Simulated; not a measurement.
## Y, element substitutions

Base system: Y in the hcp (Mg type) structure (space group P6_3/mmc, No. 194).

```
CELL_PARAMETERS angstrom
      3.65568     0.00000     0.00000
     -1.82784     3.16591     0.00000
      0.00000     0.00000     5.67880
ATOMIC_POSITIONS crystal
  Y  0.33333 0.66667 0.75000
  Y  0.66667 0.33333 0.25000
```

Each row replaces one element on all its sites; cell and atoms are relaxed.

All numbers come from an electronic-structure code, PBE, PAW, cutoff 420 eV, no spin-orbit coupling, earlier PAW set.

| variant | shortest interatomic distance | c/a ratio |
|---|---|---|
| base | 3.538 Å | 1.553 |
| Y → Tb | 3.561 Å | 1.605 |
| Y → La | 3.754 Å | 1.623 |
| Y → Gd | 3.598 Å | 1.599 |

The magnetic state is the one reached from the starting moments; the real material's order can differ, and small cells can't hold many antiferromagnetic ones. The 4f electrons are in the valence with no U and their state was not checked, so volumes and moments can be off. Whether these cells are dynamically stable was not tested. Spin-polarised in the final run: Tb and Gd; the other runs are not.
